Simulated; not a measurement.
# Co2P: element substitutions

The reference is Co₂P (space group P-62m, No. 189; a = 5.656 Å, c = 3.360 Å; ferromagnetic; a cell from a computed database, its experimental status unchecked).

Each row replaces one element on all its sites; cell and atoms are relaxed.

All numbers come from PBEsol, no SOC.

Candidates:
(a) Co → Mn
(b) P → Ir
(c) Co → Ir

Before the change:

The shortest interatomic distance comes out as 4.023 bohr.

Question: Order them by shortest interatomic distance, highest first.

Answer: (b) P → Ir (4.331 bohr), (a) Co → Mn (4.207 bohr), (c) Co → Ir (4.194 bohr)

Other magnetic orders, which the real material may have, were not ruled out. Whether these cells are dynamically stable was not tested. As relaxed here, Co2Ir and Ir2P are hypothetical phases, not in the database extracts checked. Starting moments died away, wholly or in part, for Co → Mn; another magnetic solution may exist. Spin-polarised in the final run: Mn2P, base and Co2Ir; the other runs are not. An odd electron count without spin: Ir2P.
